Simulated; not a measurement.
Structure of liquid or glassy (it is in mid-quench) Ga$_{26}$O$_{36}$ (periodic cell): The frame is taken from the quench, at a set temperature of 1740 K (mean kinetic temperature of the ramp that ends there 2022 K), run with the CHGNet potential and a short-range wall. O atoms were pushed apart under 1.9 Å during the dynamics, to hinder bonds among them. The volume is set by the preparation, not predicted. It is a model cell: composition and starting density were chosen by hand, and all elements were melted together. Formal charges leave 6 electrons over. The stretch lasted under a few ps.

```xyz
62
Lattice="9.1535 0.0000 0.0000 0.0000 9.1535 0.0000 0.0000 0.0000 9.1535" Properties=species:S:1:pos:R:3 pbc="T T T"
Ga     7.9978     0.5601     7.6766
Ga     6.9464     1.0841     1.4315
Ga     5.6837     2.4184     6.3095
Ga     0.6799     2.6689     0.8168
Ga     4.7790     7.0921     0.6598
Ga     8.9545     5.6594     7.4485
Ga     2.6484     3.0891     7.4287
Ga     7.4838     3.9922     8.7237
Ga     4.8318     4.3815     2.0099
Ga     4.7043     1.5493     3.5231
Ga     9.0647     6.8868     4.8381
Ga     5.0299     5.2141     7.9023
Ga     7.5741     0.6634     4.6174
Ga     1.8223     3.0549     3.9570
Ga     5.3718     7.8825     3.6452
Ga     3.0403     1.1482     1.0445
Ga     8.3602     4.2623     3.1238
Ga     6.3636     5.2681     5.0011
Ga     1.5593     5.8007     0.5815
Ga     4.8678     0.0923     6.9139
Ga     0.0387     2.7178     6.2068
Ga     1.6125     0.0989     5.7611
Ga     3.2627     5.5117     5.2202
Ga     1.9744     8.1595     8.2346
Ga     7.9482     6.8750     1.4158
Ga     2.2636     8.2048     2.7640
O      1.4164     8.2663     4.1881
O      1.6153     6.2594     7.8622
O      8.2680     2.3089     1.3601
O      3.5017     8.9590     9.0338
O      5.9097     4.2288     0.3225
O      8.9050     3.2689     4.4238
O      2.1350     2.1422     5.7436
O      1.3710     7.4849     1.0233
O      0.6075     4.2176     1.7452
O      8.2986     5.7591     0.0970
O      5.0888     7.1452     8.0655
O      7.7974     2.3817     7.2828
O      3.4359     5.3529     1.0452
O      4.8120     6.2763     4.6390
O      1.8699     5.1227     4.3077
O      0.0539     1.0741     5.1902
O      7.8753     6.0473     5.9946
O      4.2872     0.1118     4.4054
O      5.2419     1.6427     1.6009
O      0.6525     0.3844     7.7485
O      6.5330     0.2687     6.0995
O      0.8035     3.9627     7.3906
O      2.7585     8.4218     6.6470
O      3.7503     4.6767     6.7050
O      6.2064     4.1631     6.7524
O      2.2966     2.6431     0.0324
O      8.2628     6.3095     3.1374
O      6.2380     2.0946     4.4100
O      6.2494     6.7835     1.6944
O      3.9375     7.5226     2.5343
O      3.7499     3.3036     3.0505
O      6.3018     4.2562     3.3273
O      6.9689     8.8091     3.2913
O      1.9903     1.1868     2.5600
O      6.7016     0.2194     8.8049
O      4.3981     1.6918     7.5040
```

Level of theory: PBE, scalar-relativistic without spin-orbit coupling (plane waves to 420 eV, PAW). Sampling: the zone centre alone; Fermi-Dirac width 0.1 eV; no spin polarisation.

Problem. What static pressure (without the ions' kinetic part) does the frame have on this sampling and cutoff?

Solution. 7.64 GPa

Problem. Which atoms bear the largest forces, and how large is the r.m.s. force component?

Solution. Ga22 (4.90 eV/Å along [-0.56, 0.63, -0.55]), O49 (4.82 eV/Å along [0.94, -0.35, 0.03]), Ga20 (4.81 eV/Å along [-0.35, -0.92, 0.17]), Ga10 (4.08 eV/Å along [0.01, 0.81, -0.59]), Ga26 (4.02 eV/Å along [0.30, 0.10, -0.95]), Ga17 (3.71 eV/Å along [-0.43, 0.61, -0.66]), O55 (3.61 eV/Å along [-0.98, 0.08, 0.19]), O27 (3.54 eV/Å along [-0.58, -0.29, 0.76]). The r.m.s. component is 1.41 eV/Å.
